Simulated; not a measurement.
Cell and atoms of amorphous Si24O36N8:

```
CELL_PARAMETERS angstrom
      9.78917    -0.22528    -0.05768
     -0.22528     9.30586     0.18446
     -0.05768     0.18446     9.82600
ATOMIC_POSITIONS crystal
  Si 0.30233 0.93777 0.82712
  Si 0.74314 0.57721 0.09267
  Si 0.16910 0.61933 0.86711
  Si 0.87321 0.71472 0.36873
  Si 0.69277 0.39930 0.59892
  Si 0.13306 0.54097 0.41259
  Si 0.25269 0.69850 0.14576
  Si 0.91121 0.30852 0.38251
  Si 0.87887 0.54559 0.83306
  Si 0.99425 0.09107 0.96861
  Si 0.68997 0.03932 0.02429
  Si 0.23272 0.02320 0.10103
  Si 0.62359 0.79863 0.54993
  Si 0.24125 0.27576 0.31803
  Si 0.71984 0.79473 0.85204
  Si 0.69161 0.13037 0.47513
  Si 0.13956 0.36051 0.81774
  Si 0.46432 0.50334 0.20231
  Si 0.67942 0.28378 0.19496
  Si 0.43354 0.57005 0.50600
  Si 0.46303 0.82124 0.05998
  Si 0.23832 0.14793 0.58794
  Si 0.97049 0.99088 0.47513
  Si 0.00362 0.85403 0.76350
  O  0.99030 0.01539 0.82193
  O  0.27119 0.47668 0.85817
  O  0.84502 0.31117 0.22659
  O  0.99198 0.61933 0.44835
  O  0.33465 0.38601 0.21932
  O  0.76906 0.46114 0.73420
  O  0.62521 0.19092 0.06294
  O  0.19183 0.64486 0.28929
  O  0.63517 0.96744 0.50558
  O  0.69721 0.96562 0.87552
  O  0.32289 0.23490 0.46335
  O  0.17226 0.26304 0.68828
  O  0.65400 0.22525 0.60630
  O  0.46461 0.74151 0.52869
  O  0.54313 0.47473 0.59588
  O  0.61984 0.19717 0.33392
  O  0.94789 0.88135 0.60760
  O  0.73537 0.71474 0.46254
  O  0.80622 0.40959 0.47091
  O  0.84146 0.49521 0.99110
  O  0.64265 0.76294 0.71093
  O  0.26583 0.53675 0.52120
  O  0.23105 0.13886 0.22055
  O  0.32402 0.03327 0.68312
  O  0.82880 0.65661 0.21709
  O  0.43276 0.85095 0.89234
  O  0.07138 0.98562 0.07736
  O  0.12600 0.05752 0.49514
  O  0.48931 0.55197 0.35589
  O  0.59625 0.91892 0.11536
  O  0.84959 0.08717 0.04713
  O  0.28355 0.06512 0.94122
  O  0.93946 0.88067 0.34985
  O  0.14392 0.64503 0.02925
  O  0.06473 0.25356 0.93742
  O  0.66512 0.69600 0.98742
  N  0.08776 0.36280 0.36888
  N  0.62094 0.45140 0.15398
  N  0.88246 0.73447 0.83361
  N  0.17224 0.80018 0.79647
  N  0.86979 0.13712 0.45449
  N  0.41468 0.64452 0.10426
  N  0.04036 0.51025 0.79253
  N  0.31592 0.87394 0.14293
```

Methods: PBE, scalar-relativistic without spin-orbit coupling; r2SCAN, scalar-relativistic without spin-orbit coupling; PBE0, scalar-relativistic without spin-orbit coupling. Neutral PBE cell, which sets geometry, pressure and energy: sampling: a 2×2×2 Γ-centred mesh; Fermi-Dirac width 0.02 eV; no spin polarisation. Exact exchange is cut at the faces of this 9 Å cell, which leaves hybrid gaps a finite-size error.

A CHGNet melt-quench gave the starting glass, which DFT then relaxed. O and N atoms were pushed apart during the dynamics, to hinder bonds among them. The hot cell started wider than the set density and was brought back towards it in steps. It is the lowest in DFT energy of 2 quenches. It is a model cell: composition and starting density were chosen by hand, and all elements were melted together. No dispersion term was used. The simulated quench is rapid and tends to freeze in more defects than a deposited or slowly cooled glass has. Values belong to this one cell and scatter from quench to quench. Volume and shape were free in the relaxation.

Task: Give the pressure and the spacing of the highest filled and lowest empty levels.

Result: 
| Quantity | Result |
|---|---|
| Pressure on a 2×2×2 Γ-centred mesh | 0.04 GPa |
| Largest force and stress component on that mesh (the relaxation ran on the zone centre alone) | 0.05 eV/Å and 0.1 GPa |
| Level gap on a 2×2×2 Γ-centred mesh (PBE) | 4.18 eV |
| Level gap at the zone centre (PBE) | 4.21 eV |
| Level gap at the zone centre (r2SCAN) | 4.79 eV |
| Level gap at the zone centre (PBE0) | 6.59 eV |
| Distance between the nearest levels spread over more than a fifth of the atoms or a third of the atoms of their main element (six at least) (PBE, zone centre) | 4.48 eV |

Task: At PBE and the zone centre, how localised are the states just below and above the Fermi level (participation number: the atoms over which a state spreads)?

Result: The highest filled state is spread over 5.4 atoms' worth, largest on N66, with weights by element (charge in smoothed Voronoi cells) N 0.68, O 0.25, Si 0.07. The lowest empty state is spread over 57.0 atoms' worth, largest on Si3, with weights by element (charge in smoothed Voronoi cells) O 0.53, Si 0.35, N 0.12.

At PBE the levels at the filled edge of the gap are localised (band-tail or defect states), and the nearest spread-out levels lie 4.5 eV apart at the zone centre.

Bonds are counted up to Si-Si 2.60 Å, Si-O 1.90 Å, Si-N 2.02 Å, O-O 1.58 Å, O-N 1.64 Å, N-N 1.70 Å. Two cations that share two anions don't count as bonded, nor two that share one unless they lie closer than Si-Si 2.38 Å.

Added carriers, by PBE, scalar-relativistic without spin-orbit coupling on the zone centre alone. Charged cells keep the cell fixed and stand in a uniform background, with no image correction, at a width of 0.01 eV; where the count is odd the moment is locked at 1 μB, unless the neutral cell bore moments. Each starts from the undistorted neutral geometry alone. PBE's self-interaction favours spread-out carriers, so it can miss traps that a hybrid finds.

Task: What happens at PBE when the cell takes an extra electron and the atoms relax?

Result: Relaxation lowers the charged cell by 0.40 eV. The largest moves are O26 0.47 Å, Si3 0.33 Å, O55 0.27 Å, O25 0.25 Å. The level that holds the added charge spreads over 4.1 atoms' worth, most on Si3 (weight 0.45): a localised (trapped) carrier, which neighbours of that atom can share. Bonds broken: Si3-N64. Made neutral again at that geometry, the cell lies +1.60 eV from the neutral start.

Task: What happens at PBE when the cell takes a hole and the atoms relax?

Result: Relaxation lowers the charged cell by 0.17 eV. The largest moves are O53 0.14 Å, O47 0.11 Å, O50 0.09 Å, Si21 0.09 Å. The level that was emptied spreads over 6.1 atoms' worth, most on N66 (weight 0.31): a partly localised carrier. No bond crosses its cut-off with a change of over 0.15 Å. Made neutral again at that geometry, the cell lies +0.37 eV from the neutral start.
